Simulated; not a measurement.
**A computed series for LaAs: response to strain**

Consider LaAs in the rock salt structure (space group Fm-3m, No. 225; a = 6.1094 Å; relaxed with 0.1 eV smearing). Axes: x, y, z lie along the cube axes.

Strains are applied to the cell and any free atomic positions relax; under biaxial strain the out-of-plane vector relaxes too; under stress the whole cell relaxes.

Method: PBEsol (plane waves to 420 eV, PAW, no spin-orbit coupling).

Notes on the quantities. energy relative to the base: free energy F; pressure: mean of the normal stresses, compression positive.

| variant | energy relative to the base | volume per atom | pressure |
|---|---|---|---|
| base | 0 meV/atom | 28.50 Å³ | 0.0 GPa |
| biaxial strain −4.23 %, plane normal [001], relaxed out of plane | +69 meV/atom | 26.44 Å³ | 6.8 GPa |
| isotropic strain −2.34 % | +33 meV/atom | 26.55 Å³ | 5.8 GPa |
| isotropic strain +3.21 % | +53 meV/atom | 31.34 Å³ | -5.5 GPa |
| tensor shear ε_xy = +0.72 % | +0.5 meV/atom | 28.50 Å³ | 0.0 GPa |
| uniaxial stress, 2 GPa tension along z | +2.4 meV/atom | 28.79 Å³ | – |

Stability under load was not tested beyond the relaxation. The final runs are not spin-polarised.

The program is a first-principles code.
